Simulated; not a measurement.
zinc blende BAs, (111) cell, strained to GaN (held in plane at the lattice of GaN): strain -5.42 and -5.42 % in plane, +1.30 % along the normal after relaxing.

```
CELL_PARAMETERS angstrom
      3.21632     0.00000     0.00000
     -1.60816     2.78542     0.00000
      0.00000     0.00000     8.43876
ATOMIC_POSITIONS crystal
  B  0.00000 0.00000 0.00237
  As 0.00000 0.00000 0.24763
  B  0.33333 0.66667 0.33571
  As 0.33333 0.66667 0.58096
  B  0.66667 0.33333 0.66904
  As 0.66667 0.33333 0.91429
```

Values marked by level come from PBE (plane waves to 420 eV, PAW); PBE with spin-orbit coupling (plane waves to 420 eV, PAW); HSE06 (plane waves to 420 eV, PAW). Geometries and values that name no level are of the first. Values not marked SOC have no spin–orbit coupling; PBE gaps are too small against experiment. Its k-point mesh 12×12×4, Fermi–Dirac width 0.01 eV. HSE06 ran on meshes of its own (9×9×3); its edges and gaps are taken over the mesh and over extra points off it, mostly where PBE has its edges.

All levels ran on one geometry.

| level | mesh | gap (eV) | valence edge over the mean potential (eV) | conduction edge (eV) |
|---|---|---|---|---|
| PBE | 12×12×4 | 0.57 | 5.28 | 5.85 |
| HSE06 | 9×9×3 | 1.20 | 4.90 | 6.10 |
| PBE+SOC | 12×12×4 | 0.51 | 5.34 | 5.85 |
